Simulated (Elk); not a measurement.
Input and output of a self-consistent single point for MnGa₄ (Im-3m, 5 atoms in the cell) (Elk)

Computed with PBEsol, all-electron FP-LAPW, Elk's shipped species files, default APW+lo basis in Elk 10.2.4.

This input was run:

```
tasks
  0

xctype
  22

spinpol
  .true.

reducebf
  0.5

rgkmax
  7.0

rmtscf
  0.89

nempty
  8

stype
  3

swidth
  0.00367493

avec
   -5.2380657044    5.2380657044    5.2380657044
    5.2380657044   -5.2380657044    5.2380657044
    5.2380657044    5.2380657044   -5.2380657044

atoms
  2   : nspecies
  'Mn.in'   : spfname
  1   : natoms; atposl, bfcmt below
  0.0000000000  0.0000000000  0.0000000000    0.0 0.0 -4.0
  'Ga.in'   : spfname
  4   : natoms; atposl, bfcmt below
  0.0000000000  0.0000000000  0.5000000000    0.0 0.0 0.0
  0.0000000000  0.5000000000  0.0000000000    0.0 0.0 0.0
  0.5000000000  0.5000000000  0.5000000000    0.0 0.0 0.0
  0.5000000000  0.0000000000  0.0000000000    0.0 0.0 0.0

ngridk
  6 6 6
```

The program printed (abridged):

```
│ Elk code version 10.2.4 │

All units are atomic (Hartree, Bohr, etc.)

│ Ground-state run starting from atomic densities │

Lattice vectors :
  -5.238065704       5.238065704       5.238065704
   5.238065704      -5.238065704       5.238065704
   5.238065704       5.238065704      -5.238065704

Unit cell volume      :    574.8741979
Brillouin zone volume :   0.4314860788

Muffin-tin inner radius fraction :   0.1000000000E-01

Nuclei treated as point charges

Species :    1 (Mn)
 parameters loaded from : Mn.in
 name : manganese
 nuclear charge    :   -25.00000000
 electronic charge :    25.00000000
 atomic mass :    100145.9369
 muffin-tin radius :    2.136000000
 number of radial points in muffin-tin :    497
 atomic positions (lattice), magnetic fields (Cartesian) :
   1 :   0.00000000  0.00000000  0.00000000    0.00000000  0.00000000 -4.00000000

Species :    2 (Ga)
 parameters loaded from : Ga.in
 name : gallium
 nuclear charge    :   -31.00000000
 electronic charge :    31.00000000
 atomic mass :    127097.2538
 muffin-tin radius :    2.136000000
 number of radial points in muffin-tin :    497
 atomic positions (lattice), magnetic fields (Cartesian) :
   1 :   0.00000000  0.00000000  0.50000000    0.00000000  0.00000000  0.00000000
   2 :   0.00000000  0.50000000  0.00000000    0.00000000  0.00000000  0.00000000
   3 :   0.50000000  0.50000000  0.50000000    0.00000000  0.00000000  0.00000000
   4 :   0.50000000  0.00000000  0.00000000    0.00000000  0.00000000  0.00000000

Total number of atoms per unit cell :    5

Spin treatment :
 spin-polarised
 global magnetic field (Cartesian) :    0.000000000       0.000000000       0.000000000
 collinear magnetisation in z-direction

Number of Bravais lattice symmetries :   48
Number of crystal symmetries         :   48
Crystal has inversion symmetry
Real symmetric eigensolver will be used

k-point grid :      6     6     6
   [... lines left out ...]
Maximum |G| for potential and density :    12.00000000
 potential will be trimmed for |G| > 2 gkmax
Constant for pseudocharge density :    6
Radial integration step length :    4

G-vector grid sizes :     35    35    35
Number of G-vectors :    16757

Maximum angular momentum used for
 APW functions                      :    8
 outer part of muffin-tin           :    6
 inner part of muffin-tin           :    1

Total nuclear charge    :   -149.0000000
Total core charge       :    82.00000000
Total valence charge    :    67.00000000
Total excess charge     :    0.000000000
Total electronic charge :    149.0000000

Effective Wigner radius, rₛ :   0.9729696937

Number of empty states         :   40
Total number of valence states :  148
Total number of core states    :   82

Total number of local-orbitals :   74

Exchange-correlation functional :     22     0     0
 PBEsol, Phys. Rev. Lett. 100, 136406 (2008)
 gradient requirement :    1
 generalised gradient approximation (GGA)

Smearing type :    3
 Fermi-Dirac
Smearing width :   0.3674930000E-02
Effective electronic temperature (K) :    1160.451112

Mixing type :    3
 Broyden mixing, J. Phys. A: Math. Gen. 17, L317 (1984)

Kohn-Sham potential initialised from atomic data
│ Self-consistent loop started │
│ Loop number : 1 │
 total energy                :     -8949.24288679
 total moment                :   0.9983963744
│ Loop number : 2 │
 total energy                :     -8947.22201579
 total moment                :   0.9986136617
RMS change in Kohn-Sham potential (target) :    1.194770055     (  0.1000000000E-05)
Absolute change in total energy (target)   :    2.020870997     (  0.1000000000E-03)
│ Loop number : 3 │
 total energy                :     -8949.38371541
 total moment                :   0.9979280104
RMS change in Kohn-Sham potential (target) :    1.205937726     (  0.1000000000E-05)
Absolute change in total energy (target)   :    1.656481871     (  0.1000000000E-03)
│ Loop number : 4 │
 total energy                :     -8948.34353721
 total moment                :   0.8883383836
RMS change in Kohn-Sham potential (target) :    1.133793974     (  0.1000000000E-05)
Absolute change in total energy (target)   :   0.6260577293     (  0.1000000000E-03)
│ Loop number : 5 │
 total energy                :     -8924.21762191
   [... lines left out ...]
 total moment                :  -0.3887999874
RMS change in Kohn-Sham potential (target) :   0.3057933279E-05 (  0.1000000000E-05)
Absolute change in total energy (target)   :   0.9569228441E-03 (  0.1000000000E-03)
│ Loop number : 25 │
 total energy                :     -8928.37430033
 total moment                :  -0.3873346237
RMS change in Kohn-Sham potential (target) :   0.1818550144E-05 (  0.1000000000E-05)
Absolute change in total energy (target)   :   0.2093364710E-03 (  0.1000000000E-03)
│ Loop number : 26 │
 total energy                :     -8928.37439667
 total moment                :  -0.3856666172
RMS change in Kohn-Sham potential (target) :   0.1064975674E-05 (  0.1000000000E-05)
Absolute change in total energy (target)   :   0.4400071703E-04 (  0.1000000000E-03)
│ Loop number : 27 │
 total energy                :     -8928.37434926
 total moment                :  -0.3855741914
RMS change in Kohn-Sham potential (target) :   0.4296343402E-06 (  0.1000000000E-05)
Absolute change in total energy (target)   :   0.3641248077E-04 (  0.1000000000E-03)
Convergence targets achieved

│ Loop number : 28 │

Energies :
 Fermi                       :     0.251923217303
 sum of eigenvalues          :     -5129.17656348
 electron kinetic            :      9095.25631105
 core electron kinetic       :      8438.19962583
 Coulomb                     :     -17675.4137342
 Coulomb potential           :     -13768.0676681
 nuclear-nuclear             :     -1064.69335063
 electron-nuclear            :     -19453.3730990
 Hartree                     :      2842.65271544
 Madelung                    :     -10791.3799001
 xc potential                :     -456.360628345
 xc effective B-field        :    -0.457039648247E-02
 external B-field            :      0.00000000000
 exchange                    :     -340.095670227
 correlation                 :     -8.11849917900
 electron entropic           :    -0.277941595748E-02
 total energy                :     -8928.37437197
 (external B-field energy excluded from total)

Density of states at Fermi energy :    59.80075766
 (states/Hartree/unit cell)

Estimated indirect band gap :   0.7219673023E-03
 from k-point     10 to k-point     10
Estimated direct band gap   :   0.7219673023E-03
 at k-point     10

Charges :
 core                        :    82.00000000
 valence                     :    67.00000000
 interstitial                :    8.961739954
 muffin-tins (core leakage)
  species :    1 (Mn)
   atom    1                 :    23.49197532     (  0.8485478986E-10)
  species :    2 (Ga)
   atom    1                 :    29.13657118     (  0.3032370033E-02)
   atom    2                 :    29.13657118     (  0.3032370033E-02)
   atom    3                 :    29.13657118     (  0.3032370033E-02)
   atom    4                 :    29.13657118     (  0.3032370033E-02)
 total in muffin-tins        :    140.0382600
 total calculated charge     :    148.9760251
 total charge                :    149.0000000
 error                       :   0.2397486725E-01

Moments :
 interstitial                :   0.7153567502E-02
 muffin-tins
  species :    1 (Mn)
   atom    1                 :  -0.4295200121
  species :    2 (Ga)
   atom    1                 :   0.9198556659E-02
   atom    2                 :   0.9198556659E-02
   atom    3                 :   0.9198556659E-02
   atom    4                 :   0.9198556659E-02
 total in muffin-tins        :  -0.3927257854
 total moment                :  -0.3855722179

│ Self-consistent loop stopped │
```

The run converged in 28 iterations. The count includes the last loop, which Elk runs after its targets are met.

The starting cell comes from a database of computed structures (which also holds hypothetical and non-ambient phases and stackings), without a prior relaxation at this level. The total moment went from 1.00 μB in the first loop to −0.39 μB at the end, so it shrank and changed sign. This low-spin state need not be the lowest, and with one Mn atom in the cell, antiferromagnetic order between Mn atoms couldn't form. Values depend on the basis (sphere radii, cutoffs, local orbitals), which need not be converged. The log's line on a gap gives a spacing of levels on this mesh, which the program prints for metals too.

Cost on one core of a shared machine: roughly 70 s.
